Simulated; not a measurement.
Structures of equal composition on the (100) surface of silicon: 1 pair of surface atoms bonded, C on one of 2 surface atoms, no caps; 1 pair of surface atoms bonded, C on one of 2 atoms under the surface, no caps. C takes the place of a Si atom. The slabs share one bottom face, and each structure is named by its start. These are constructed structures in small cells; real faces may alloy, dewet or reconstruct in larger ones, and not all known structures of the face are among them. Slabs of 20 Si and C atoms in a 2x1 cell, Fermi-Dirac smearing of 0.025 eV. Bottom of the slabs: built like the top, H on every dangling bond, free. Relaxed from the named starts with such symmetry as they have, on meshes of like density; energies extrapolated to zero smearing; spin only where a row says so; no spin-orbit coupling, no U. Brackets mark spin-polarised runs, whose order is one that fits the cell. Where a second, spin-polarised start was run, the lower counts.

These are PBE (plane waves to 420 eV, PAW) values and carry that method's errors.

Task: Rank these by energy per 1x1 cell (lowest first), as PBE gives it.

Result: 1 pair of surface atoms bonded, C on one of 2 surface atoms, no caps (0.000 eV), 1 pair of surface atoms bonded, C on one of 2 atoms under the surface, no caps (0.160 eV)
